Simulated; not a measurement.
SiO2 (within 0.1 Å of C222₁, No. 20, 12 atoms in the cell; start mp-972808; a measured phase of this formula has another space group)

Computed with r²SCAN+rVV10 (plane waves, PAW).

Settings: plane-wave cutoff 560 eV, 8×4×8 k mesh (along the axes of the cell as run), Fermi–Dirac smearing 0.01 eV, scalar-relativistic PAW data made under PBE.

Cell (relaxed at this level):

```cif
data_O8Si4
_chemical_formula_sum 'Si4 O8'
_space_group_name_H-M_alt 'P 1'
_space_group_IT_number 1
_cell_length_a 4.83672
_cell_length_b 8.07998
_cell_length_c 5.00545
_cell_angle_alpha 90.000
_cell_angle_beta 118.870
_cell_angle_gamma 90.000
loop_
_space_group_symop_operation_xyz
  'x, y, z'
loop_
_atom_site_label
_atom_site_type_symbol
_atom_site_fract_x
_atom_site_fract_y
_atom_site_fract_z
_atom_site_occupancy
Si1 Si 0.55544 0.93777 0.32623 1
Si2 Si 0.44456 0.43777 0.67377 1
Si3 Si 0.77052 0.56393 0.32568 1
Si4 Si 0.22948 0.06393 0.67432 1
O1 O 0.42697 0.94409 0.56940 1
O2 O 0.57303 0.44409 0.43060 1
O3 O 0.65038 0.75085 0.30085 1
O4 O 0.34962 0.25085 0.69915 1
O5 O 0.14203 0.55749 0.56868 1
O6 O 0.85797 0.05749 0.43132 1
O7 O 0.72132 0.50098 0.99959 1
O8 O 0.27868 0.00098 0.00041 1
```

| Item | Value |
|---|---|
| band gap | 6.27 eV (on the SCF k mesh) |

It cost around 19 core-minutes (rough) of CPU time.

A start named mp-… is a Materials Project structure, which need not be a measured phase.
